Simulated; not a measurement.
Consider the formation energy of BAs (Pnma) from the elements. Reaction: B (R-3m) + As (R-3m) → BAs (Pnma). Negative: the products are lower in energy. The value is per atom of the solid.

BAs (Pnma), 8 atoms in the cell; this is a structure built by hand that this text hasn't matched to a measured one, k-point mesh 12×10×4 on the run's own vectors.
```xyz
8
Lattice="0.0000 3.4125 0.0000 0.0000 0.0000 5.6826 6.5403 0.0000 0.0000" Properties=species:S:1:pos:R:3 pbc="T T T"
B      1.0530     0.8531     2.2816
B      2.2171     2.5594     5.1229
B      5.4873     2.5594     3.4010
B      4.3231     0.8531     0.5597
As     5.4646     0.8531     2.2254
As     4.3458     2.5594    -0.6159
As     1.0756     2.5594     3.4572
As     2.1945     0.8531     6.2985
```

B (R-3m), 12 atoms in the cell, k-point mesh 8×8×8 on the run's own vectors. Conventional cell: a = b = 4.861 Å, c = 12.462 Å, α = β = 90.00°, γ = 120.00°.

As (R-3m), 2 atoms in the cell, k-point mesh 12×12×12 on the run's own vectors. Conventional cell: a = b = 3.784 Å, c = 10.104 Å, α = β = 90.00°, γ = 120.00°.

All numbers come from an electronic-structure code, plane waves with PAW, the program's default PAW set, cutoff 420 eV, 500 eV for r2SCAN. The structures are at rest with PBE+D3(BJ); other levels are single points on them. HSE06 runs on coarser k-point meshes, mended by the PBE difference between the two meshes. Neutral cells; Fermi-Dirac smearing of at most 0.05 eV in the solids, energies taken to zero width. The lattices are those relaxed with PBE+D3(BJ), so at other levels the solids can be strained, which adds to the spread. A dispersion term (D3(BJ), or D4 for r2SCAN) was computed beside these levels and is taken off wherever the name lacks it. No zero-point or thermal terms. The structures are the rest points that the relaxations reached, not proven lowest.

Task: Give the value at the level r2SCAN.

Result: 0.16 eV/atom, for B (R-3m) + As (R-3m) → BAs (Pnma).

Task: List the value at the remaining levels and say how far they part.

Result: 
| Method | value (eV/atom) | less r2SCAN |
|---|---|---|
| PBE | 0.21 | 0.05 |
| r2SCAN+D4 | 0.17 | 0.01 |
| HSE06 | 0.14 | -0.02 |

The levels shown span 0.07 eV/atom, from HSE06 (0.14) to PBE (0.21).
